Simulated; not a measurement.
**NaCl: pressure 15 GPa**

Consider NaCl in the rock salt structure (space group Fm-3m, No. 225; a = 5.6014 Å).

Perturbation: a hydrostatic pressure of 15 GPa.

Level of theory: PBEsol (PAW, scalar-relativistic without spin-orbit coupling), earlier PAW set. Settings: 10×10×10 k-points, 0.05 eV Fermi–Dirac smearing.

The volume per atom shrinks by 5.55 Å³, from 21.97 Å³ to 16.42 Å³ and the lattice parameter a falls by 0.979 bohr (10.585 bohr → 9.606 bohr). The shortest interatomic distance shrinks by 0.490 bohr, from 5.293 bohr to 4.803 bohr and the enthalpy H = E + PV relative to the base's energy amounts to +1.73 eV/atom. The band gap rises by 1.39 eV (5.01 eV → 6.40 eV) and the gap character remains direct at Γ. The width of the top valence band grows by 0.505 eV, from 0.80 eV to 1.30 eV and the electron mass changes from 0.39 mₑ (at Γ) to 0.37 mₑ (at Γ). The hole mass (degenerate bands, along [100]) goes from 0.60, 2.7, 2.7 mₑ (at Γ) to 0.47, 1.9, 1.9 mₑ (at Γ) and the valley order (the lowest conduction-band minima on the path, energy above the VBM, named in the base's zone) goes from Γ 5.01 eV; X along ⟨100⟩ 7.47 eV to Γ 6.40 eV; X along ⟨100⟩ 7.30 eV; L along ⟨111⟩ 7.49 eV.

Cost of the whole job for the changed cell (relaxation, final SCF and bands): very roughly 6 core-seconds.

Load acts through the strain it causes; cell and atoms are relaxed under it. Masses are band curvatures over ±0.01 Å⁻¹ around the edge. No phonon test of stability was made. No other phases were tried under pressure.
